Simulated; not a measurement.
Pressure series in R-3m Co7W6 (μ phase)

Take Co7W6 (space group R-3m, No. 166; a = 4.697 Å, c = 25.295 Å (hexagonal axes); non-magnetic; the μ phase) as the base.

Cell and atoms are relaxed at each pressure.

Calculations: Kohn–Sham DFT with the PBEsol functional, run with PAW and 420 eV plane waves, no spin-orbit coupling.

Notes on the quantities. enthalpy: H = E + PV relative to the base's energy.

```
variant                enthalpy      density
----------------  -------------  -----------
base                          –  15.62 g/cm³
pressure 0.3 GPa  +0.02 eV/atom  15.63 g/cm³
pressure 0.7 GPa  +0.05 eV/atom  15.65 g/cm³
pressure 1.5 GPa  +0.12 eV/atom  15.69 g/cm³
pressure 3 GPa    +0.23 eV/atom  15.77 g/cm³
pressure 5 GPa    +0.38 eV/atom  15.86 g/cm³
```

The magnetic state is the one reached from the starting moments; the real material's order can differ, and small cells can't hold many antiferromagnetic ones. Load acts through the strain it causes; cell and atoms are relaxed under it. Stability against distortions was not tested. No other phases were tried under pressure. The base was started ferromagnetic and lost its moments, and the runs under pressure started from zero moments; another magnetic solution may exist.
